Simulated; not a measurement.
Consider CdTe in the rock salt structure (space group Fm-3m, No. 225; a = 6.127 Å; relaxed with 0.1 eV smearing). Axes: x, y, z lie along the cube axes.

Computed with PBE, no SOC.

Modification: the cell is stretched by 5.32 % along y with no lateral relaxation, atoms relaxed at fixed cell.

Predict the stress tensor and what it implies for the stiffness.

Stress of the strained cell less that of the base (GPa, compression positive):
```
   -1.3     0.0     0.0
    0.0    -3.0     0.0
    0.0     0.0    -1.3
```

Then −Δσ_ii/ε with ε = 0.0532 gives secant stiffness values (nonlinear terms included at this strain): C22 ≈ 57 GPa, C12 ≈ 25 GPa and C23 ≈ 25 GPa.

As a check, the harmonic strain energy −½ V₀ Δσ:ε is 14 meV/atom; the computed energy rise is 16 meV/atom.

No phonon test of stability was made. The final runs are not spin-polarised. This is not the structure that CdTe has at room temperature and ambient pressure.
